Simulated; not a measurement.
N on the 1x1 (110) surface of bcc Ta, one in a 2x1 cell, started at the site 'bridge Ta-Ta (span 3.3 Å)'

Level of theory: PBE (plane waves to 420 eV, PAW).

Slab: 9 atoms, 6.8 Å thick at the start under the adsorbate (thin: gaps and levels are the slab's own); k 5x10x1, smearing 0.1 eV, dipole-corrected; 4 atoms held, the rest relaxed; start symmetry kept, larger cells not searched; no spin, no spin-orbit, no U, no dispersion correction. At the end it is bonded to 5 Ta. In PBE it is, or lies within 0.03 eV of, the lowest of the starts that converged.

| Quantity | Result |
|---|---|
| adsorption energy against ½ N2(g) | -2.60 eV |
| work function of the top face | 4.01 eV |
| change of the work function | -0.76 eV |
| change of the step from the bottom to the top vacuum level, against the clean slab | -0.74 eV |
| energy released by relaxation | 3.88 eV |
| height of the binding atom over the mean of the host atoms within 0.3 Å of the top one | 0.211 Å |
| nearest host atoms of the binding atom, each atom of the cell listed once at its shortest distance (further bonds go to periodic images) | Ta at 1.99 Å, Ta at 1.99 Å, Ta at 2.53 Å |
| largest move of a host atom | 0.42 Å |
| cost | around 5 core-minutes (rough) |

A negative adsorption energy means that the adsorbate is more stable on the surface than in its reference.
